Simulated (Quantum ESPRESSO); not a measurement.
**Convergence series on Mg3Ti2O7 (Cmc2_1, 24 atoms in the cell)**

```yaml
crystal:
  lattice:
    - [8.94485, 2.59962, 0.00000]
    - [-8.94485, 2.59962, 0.00000]
    - [0.00000, 0.00000, 5.36286]
  atoms:
    - { symbol: Mg, position: [0.25366, 0.25366, 0.29563] }
    - { symbol: Mg, position: [0.74634, 0.74634, 0.79563] }
    - { symbol: Mg, position: [0.03554, 0.42390, 0.18504] }
    - { symbol: Mg, position: [0.96446, 0.57610, 0.68504] }
    - { symbol: Mg, position: [0.42390, 0.03554, 0.18504] }
    - { symbol: Mg, position: [0.57610, 0.96446, 0.68504] }
    - { symbol: Ti, position: [0.85806, 0.64704, 0.23581] }
    - { symbol: Ti, position: [0.14194, 0.35296, 0.73581] }
    - { symbol: Ti, position: [0.64704, 0.85806, 0.23581] }
    - { symbol: Ti, position: [0.35296, 0.14194, 0.73581] }
    - { symbol: O, position: [0.65316, 0.06602, 0.30737] }
    - { symbol: O, position: [0.34684, 0.93398, 0.80737] }
    - { symbol: O, position: [0.06602, 0.65316, 0.30737] }
    - { symbol: O, position: [0.93398, 0.34684, 0.80737] }
    - { symbol: O, position: [0.44047, 0.69957, 0.94109] }
    - { symbol: O, position: [0.55953, 0.30043, 0.44109] }
    - { symbol: O, position: [0.69957, 0.44047, 0.94109] }
    - { symbol: O, position: [0.30043, 0.55953, 0.44109] }
    - { symbol: O, position: [0.99326, 0.15348, 0.07628] }
    - { symbol: O, position: [0.00674, 0.84652, 0.57628] }
    - { symbol: O, position: [0.15348, 0.99326, 0.07628] }
    - { symbol: O, position: [0.84652, 0.00674, 0.57628] }
    - { symbol: O, position: [0.63325, 0.63325, 0.19320] }
    - { symbol: O, position: [0.36675, 0.36675, 0.69320] }
```

Method: PBEsol, GBRV 1.5 ultrasoft (PBESOL) pseudopotentials (plane waves; Quantum ESPRESSO 7.5).

The starting cell comes from a database of computed structures (which also holds hypothetical and non-ambient phases and stackings), without a prior relaxation at this level. In the base run, with a pressure of about -5 GPa the cell is away from its equilibrium volume at this level.

Held fixed: occupations = fixed; K_POINTS = automatic 3 3 3 0 0 0; nbnd = 104; conv_thr = 1e-10 Ry; mixing_beta = 0.4. Moved along with it: ecutrho.

ΔF is the free energy per atom less that of the last row (57 Ry).

```csv
ecutwfc,ΔF (meV/atom),pressure (GPa),largest force (eV/Å),gap on the mesh (eV),plane waves,iterations
20 Ry,3562.6,-233.50,0.988,2.927,2564,16
25 Ry,706.8,-67.01,0.142,2.869,3568,17
30 Ry,108.6,-18.46,0.204,2.892,4721,16
35 Ry,14.8,-7.05,0.208,2.886,5908,18
40 Ry,6.3,-5.24,0.210,2.886,7203,16
45 Ry,5.3,-5.37,0.212,2.885,8603,16
50 Ry,2.8,-5.49,0.213,2.885,10075,17
57 Ry,0.00,-5.37,0.213,2.885,12263,17
```

The gap is read on the k-point mesh of the run and can differ from the gap over the whole zone at this level.
